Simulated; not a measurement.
Take K2S in the anti-fluorite structure (space group Fm-3m, No. 225; a = 7.4620 Å) as the base. Axes: x, y, z lie along the cube axes.

Computed with PBE, PAW, 420 eV (no spin-orbit coupling).

Perturbation: tensile biaxial strain of 1.50 % in the plane normal to [001], as in epitaxy on a mismatched substrate; the out-of-plane cell vector and the atoms relax.

Task: How does this affect the energy relative to the base?

Result: The energy rises by 1.8 meV/atom.

Task: Predict the new in-plane stress.

Result: The mean in-plane stress (compression positive) amounts to -0.6 GPa.

Task: Estimate the effect on the out-of-plane strain.

Result: The out-of-plane strain amounts to -0.86 %.

Whether these cells are dynamically stable was not tested.
